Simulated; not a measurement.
**Antifluorite Na₂S**

These are RPBE (plane waves, PAW) values and carry that method's errors.

Run with plane-wave cutoff 520 eV, 10×10×10 k mesh, Fermi–Dirac smearing 0.01 eV, scalar-relativistic PAW data made under PBE.

Cell (relaxed at this level):

```cif
data_Na2S
_chemical_formula_sum 'Na2 S1'
_space_group_name_H-M_alt 'P 1'
_space_group_IT_number 1
_cell_length_a 4.72137
_cell_length_b 4.72137
_cell_length_c 4.72137
_cell_angle_alpha 60.000
_cell_angle_beta 60.000
_cell_angle_gamma 60.000
loop_
_space_group_symop_operation_xyz
  'x, y, z'
loop_
_atom_site_label
_atom_site_type_symbol
_atom_site_fract_x
_atom_site_fract_y
_atom_site_fract_z
_atom_site_occupancy
Na1 Na 0.25000 0.25000 0.25000 1
Na2 Na 0.75000 0.75000 0.75000 1
S1 S 0.00000 0.00000 0.00000 1
```

For antifluorite Na₂S, the bulk modulus comes out as 25.3 GPa and the band gap comes out as 2.51 eV (direct). The pressure derivative B′ of the bulk modulus comes out as 4.2.

Static lattice: no zero-point or thermal effects.
